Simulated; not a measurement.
# PbF4 (I4/mmm, No. 139)

Calculation: r²SCAN-D4 (PAW).

Run with plane-wave cutoff 500 eV, 14×14×14 k mesh, gaussian smearing 0.02 eV, scalar-relativistic PAW data made under PBE.

Cell: relaxed at this level.

For PbF4 (I4/mmm, No. 139), the equilibrium volume per atom is 14.43 Å³/atom and the lattice constant a comes out as 4.286 Å. The c axis length comes out as 7.853 Å. The band gap is 2.72 eV (on the SCF k mesh).

Spin–orbit coupling is not included; with these elements it can move the gap by several tenths of an eV or more.

The computed numbers hold no vibrational or temperature effects.
